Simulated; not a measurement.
**Worked sum: formation energy of Mg2Sn (Fm-3m) from the elements**

This concerns the formation energy of Mg2Sn (Fm-3m) from the elements. Reaction: 2 Mg (hcp) + Sn (white tin) → Mg2Sn (Fm-3m). Negative: the products are lower in energy. The value is per atom of the solid.

Mg2Sn (Fm-3m), 3 atoms in the cell. Conventional cell: a = b = c = 6.818 Å, α = β = γ = 90.00°.

Method: PAW, neutral cells at 0 K with nuclei at rest, on structures from PBE. The program runs with its default PAW set. A dispersion term (D3(BJ), or D4 for r2SCAN) was computed beside these levels and is taken off wherever the name lacks it. The runs are scalar-relativistic, without spin-orbit coupling.

Total energies of the cells in eV, at zero smearing width. They compare only within one column; the weights balance every element.

```tsv
cell	atoms	weight	PBE
Mg (hcp)	2	−2	-3847.60604
Sn (white tin)	2	−1	-12048.34329
Mg2Sn (Fm-3m)	3	+2	-9872.39213
```

PBE: − 2 × (-3847.60604) − (-12048.34329) + 2 × (-9872.39213) = -1.229 eV; dividing by 6 atoms gives -0.20 eV/atom.

What follows from the PBE value: A formula unit of Mg2Sn has 3 atoms, so it forms with -0.2048 × 3 = -0.614 eV, or -59.2 kJ/mol at 96.485 kJ/mol per eV.
